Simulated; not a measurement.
## Ti3Al: uniaxial strain ε_zz = −0.42 %

The reference is Ti$_{3}$Al (space group P6_3/mmc, No. 194; a = 5.688 Å, c = 4.608 Å). Axes: x lies along a and z along c of the hexagonal cell.

One thing is altered: the cell is compressed by 0.42 % along z with no lateral relaxation, atoms relaxed at fixed cell.

Level of theory: Kohn–Sham DFT with the PBEsol functional, run with PAW and 420 eV plane waves, without spin-orbit coupling. Settings: 10×10×10 k-points, 0.05 eV Fermi–Dirac smearing.

```tsv
quantity	base	changed	shift
volume per atom	16.14 Å³	16.07 Å³	-0.07 Å³
shortest interatomic distance	2.79 Å	2.79 Å	not resolved (within the leftover error of the atomic relaxation)
energy relative to the base (free energy F)	0 meV/atom	+0.2 meV/atom	+0.2 meV/atom
band gap	zero	zero	–
stress (xx, yy, zz, yz, xz, xy; compression positive) (rough)	–	(0.3, 0.3, 1.0, 0.0, 0.0, 0.0) GPa	–
```

Cost of the whole job for the changed cell (relaxation, final SCF and bands): roughly 90 core-seconds.

Without a gap, meshes like the base's 10×10×10 leave anisotropic stresses uncertain by several tenths of a GPa, and small strain energies with them. No phonon test of stability was made. The final runs are not spin-polarised.
